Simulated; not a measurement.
Terminations of the (0001) surface of hcp Ru, measured from the surface 'clean 1x1'. Atoms come from or go to: Ag: fcc Ag, Al: fcc Al, Br: ½ Br2(g), Cu: fcc Cu, In: tetragonal indium, Mn: fcc-type Mn, layered antiferromagnet, Pt: fcc Pt, Rh: fcc Rh, Ru: hcp Ru, W: bcc W. ΔE is the energy of forming the row's surface from that one (negative: more stable at these reservoirs); the vacuum level's shift is aligned on the shared bottom. No zero-point or thermal terms. These are constructed structures in small cells; real faces may alloy, dewet or reconstruct in larger ones, and not all known structures of the face are among them. Slabs of about 11 Å, Fermi-Dirac smearing of 0.1 eV. Bottom of the slabs: a bare face, its two planes held. Relaxed from the named starts with such symmetry as they have, on meshes of like density; energies extrapolated to zero smearing; spin only where a row says so; no spin-orbit coupling, no U. Brackets mark spin-polarised runs, whose order is one that fits the cell. A dash marks a value that is undefined for that row (no clear gap, or no work function of a gapped slab) or was not read reliably on its mesh.

Calculation: PBE (plane waves to 420 eV, PAW).

| surface | atoms added per 1x1 | ΔE per 1x1 (eV) | shift of the vacuum level (eV) | work function (eV) |
|---|---|---|---|---|
| a layer of Rh in place of the second plane | +1 Rh, -1 Ru | 0.15 | 0.26 | 5.24 |
| a pseudomorphic layer of Cu in the host's stacking | +1 Cu | … | -0.46 | 4.52 |
| (√3x√3)R30° layer of Br, one a cell, on the site that continues the host's stacking | +0.333 Br | … | -0.55 | 4.45 |
| a pseudomorphic layer of Rh in the host's stacking | +1 Rh | -0.31 | 0.06 | 5.05 |
| a pseudomorphic layer of Al in the host's stacking | +1 Al | … | -0.65 | 4.35 |
| a layer of In in place of the third plane | +1 In, -1 Ru | 1.28 | -0.11 | 4.96 |
| a layer of W in place of the third plane | -1 Ru, +1 W | 0.28 | -0.18 | 4.85 |
| (√3x√3)R30° surface alloy, Mn on one Ru site of the top plane [spin, 2.8 μB a cell] | +0.333 Mn, -0.333 Ru | -0.05 | -0.19 | 4.78 |
| a layer of Ag in place of the second plane | +1 Ag, -1 Ru | 1.21 | 0.50 | 5.48 |
| a pseudomorphic layer of W in the host's stacking | +1 W | 0.39 | 0.31 | 5.28 |
| a layer of Pt in place of the second plane | +1 Pt, -1 Ru | … | 0.34 | 5.31 |
| a layer of Al in place of the second plane | +1 Al, -1 Ru | -0.68 | 0.19 | 5.15 |

**Question.** What belongs in the gaps?

**Answer.** 
- a pseudomorphic layer of Cu in the host's stacking, ΔE per 1x1 (eV): -0.22
- (√3x√3)R30° layer of Br, one a cell, on the site that continues the host's stacking, ΔE per 1x1 (eV): -0.75
- a pseudomorphic layer of Al in the host's stacking, ΔE per 1x1 (eV): -0.89
- a layer of Pt in place of the second plane, ΔE per 1x1 (eV): 0.32
